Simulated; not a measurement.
Band structure of a (101) slab of Si2W (cut from a parent of space group no. 139; 12 atoms in the cell).

```
WSi2
1.0
    3.20798     0.00000     0.00000
    0.00000     8.42068     0.00000
    0.00000     0.00000    16.96370
Si W
8 4
Direct
  0.00000   0.15340   0.47109
  0.50000   0.08066   0.35370
  0.50000   0.65340   0.47109
  0.00000   0.58066   0.35370
  0.00000   0.00827   0.64630
  0.50000   0.93553   0.52891
  0.50000   0.50827   0.64630
  0.00000   0.43553   0.52891
  0.00000   0.86703   0.41239
  0.50000   0.36703   0.41239
  0.00000   0.72190   0.58761
  0.50000   0.22190   0.58761
```

Method of the run: PBE, PAW files (plane waves).

Settings: basis.ecutwfc = 30.9 Ry; kpoints.mp_grid.grid = 7 3 1; hamiltonian.xc = pbe; hamiltonian.pseudopotentials = {kind: paw} (the program's default PAW files); scf.occupations.method = methfessel_paxton; scf.occupations.width = 0.0073 Ry; kpoints.band_path.npoints = 10.

The starting cell comes from a database of computed structures (which also holds hypothetical and non-ambient phases and stackings), without a prior relaxation at this level. The slab is cut from that crystal, and its faces are unrelaxed. Its lattice was rescaled in the plane by a random factor within 2.5 % of one. Spin-orbit coupling is off. Spin polarisation is off.

Levels in eV from the Fermi level, bands 41 to 48:
```tsv
point	41	42	43	44	45	46	47	48
Γ	-0.20	0.15	0.25	0.28	0.40	0.84	0.94	0.94
X	-0.79	-0.79	-0.39	-0.39	0.24	0.24	1.73	1.73
S	-0.33	-0.33	-0.17	-0.17	-0.15	-0.15	1.37	1.37
Y	-0.89	-0.89	0.20	0.20	1.07	1.07	1.51	1.51
```

Bands cross the Fermi level along this path, so the cell is metallic at this level.

Keys are those of the program.
